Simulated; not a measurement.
For NiO₂ (R-3m, No. 166, 3 atoms in the cell; start mp-35925), LDA (plane waves, PAW) gives:

| Property | Value |
|---|---|
| lattice parameter a | 2.758 Å |
| lattice parameter c | 14.128 Å |
| bulk modulus B0 | 27.2 GPa |
| cohesive energy | 5.54 eV/atom |
| band gap | 0.88 eV |

### Question
What does r²SCAN (PAW) give for the same quantities?

### Answer

- lattice constant a: 2.774 Å (rises by 0.6 %)
- lattice parameter c: 15.344 Å (goes up by 8.6 %)
- bulk modulus: 10.5 GPa (drops by 61 %)
- cohesive energy: 4.32 eV/atom (falls by 1.22 eV/atom)
- band gap: 1.60 eV (increases by 0.72 eV)

Changes are worked out from the printed values.

Unless a cell is named, each level is at its own relaxed cell (LDA 10.34, r²SCAN 11.36 Å³/atom).

Density-functional gaps are differences of (generalised) Kohn–Sham levels.

The crystal itself was run without spin with LDA, r²SCAN; a magnetic state was not tried in these runs.

Caveats: the bulk modulus is −V dP/dV from two relaxed cells at ±2 % in volume (LDA, r²SCAN); the relaxation could not lower the start's symmetry, so the cell can be a saddle point above a distorted one (LDA, r²SCAN). The program's density-functional and Hartree–Fock values are scalar-relativistic unless marked +SOC, with PAW data made under PBE.

A start named mp-… is a Materials Project structure, which need not be a measured phase.
